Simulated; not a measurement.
A computed series for Si: alloy series

Consider Si in the diamond structure (space group Fd-3m, No. 227; a = 5.434 Å).

The other end (x = 1) is Mg in the diamond structure (space group Fd-3m, No. 227; a hypothetical phase, not in the database extracts checked): 39.01 Å³/atom, gap zero; Mg is hcp at ambient conditions.

Mg replaces a fraction x of Si; each row is one arrangement (x, atoms in the cell, starting space group), started on the diamond lattice and fully relaxed. All the mixed cells shrank far below the straight line between the volumes of the two ends, so they are dense structures and no longer diamond-like alloys. Both cells that started in C2/m ended in Cmcm.

Level of theory: PBEsol, no spin-orbit coupling.

Notes on the quantities. mixing energy: to 0.01 eV only: unlike meshes or grids; against diamond-structure Mg, which is far less stable than hcp Mg, so negative values don't show that a mixture is stable.

| case | volume per atom | mixing energy |
|---|---|---|
| base | 20.05 Å³ | – |
| x(Mg) = 0.5, 8 atoms, C2/m | 17.75 Å³ | -0.42 eV/atom |
| x(Mg) = 0.5, 8 atoms, Amm2 | 24.50 Å³ | -0.09 eV/atom |
| x(Mg) = 0.625, 8 atoms, R3m | 22.47 Å³ | -0.30 eV/atom |
| x(Mg) = 0.75, 8 atoms, C2/m | ? | ? |

**Question.** What belongs in the blanks?

**Answer.** 
- x(Mg) = 0.75, 8 atoms, C2/m, volume per atom: 19.93 Å³
- x(Mg) = 0.75, 8 atoms, C2/m, mixing energy: -0.66 eV/atom

Each cell is one ordered arrangement of few atoms, not a random alloy. Whether these cells are dynamically stable was not tested. All final runs are without spin polarisation.
